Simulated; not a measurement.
The parent structure is AlP in the zinc blende structure (space group F-43m, No. 216).

```
AlP
1.0
    0.00000     2.75388     2.75388
    2.75388     0.00000     2.75388
    2.75388     2.75388     0.00000
P Al
1 1
Direct
  0.25000   0.25000   0.25000
  0.00000   0.00000   0.00000
```

Cartesian axes are those of the cell as printed.

The values are results of PBE (plane waves to 420 eV, PAW, without spin-orbit coupling), not measurements.

Strains are applied to the cell and any free atomic positions relax; under biaxial strain the out-of-plane vector relaxes too; under stress the whole cell relaxes.

One change was made to it. Results:

| quantity | base | after |
|---|---|---|
| band gap | 1.63 eV | 1.40 eV |
| valence-band top at Γ (three highest levels, from the VBM) | 0.00, 0.00, 0.00 eV | 0.00, 0.00, -0.27 eV |

Task: Name the change that was made.
(A) biaxial strain −2.70 %, plane normal [001], relaxed out of plane
(B) uniaxial strain ε_yy = −0.66 %
(C) uniaxial stress, 2 GPa tension along z

Result: A, biaxial strain −2.70 %, plane normal [001], relaxed out of plane. For comparison, the band gap in the other runs: uniaxial strain ε_yy = −0.66 % gives 1.58 eV; uniaxial stress, 2 GPa tension along z gives 1.55 eV.

Beyond what the load breaks, stability against distortions was not tested.

The program is a quantum-chemistry and plane-wave code.
